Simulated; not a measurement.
Here is the system:

```xyz
5
Lattice="3.9204 0.0000 0.0000 0.0000 3.9204 0.0000 0.0000 0.0000 3.9204" Properties=species:S:1:pos:R:3 pbc="T T T"
Nb     0.0000     0.0000     0.0000
Ag     1.9602     1.9602     1.9602
O      1.9602     0.0000     0.0000
O      0.0000     1.9602     0.0000
O      0.0000     0.0000     1.9602
```

A single point on NbAgO3 with a change (pressure 5 GPa), its geometry relaxed with PBEsol.

Calculations: PBEsol (plane waves to 420 eV, PAW, spin-orbit coupling included), earlier PAW set. Γ-centred 8×8×8 mesh, Fermi–Dirac width 0.05 eV.

Q: Predict the band gap and smallest direct gap.

A: 
* **Band gap**: 1.41 eV
* **Smallest direct gap**: 1.48 eV

Single points use the geometry relaxed with PBEsol. Load acts through the strain it causes; cell and atoms are relaxed under it. No phonon test of stability was made. No other phases were tried under pressure. The cell was made from NbAgO₃ in the cubic perovskite structure (space group Pm-3m, No. 221; a cell from a computed database, its experimental status unchecked) by this change: pressure 5 GPa. Many cubic perovskites are stable only at high temperature; tilts and polar distortions were not tested.

The program is an electronic-structure code.
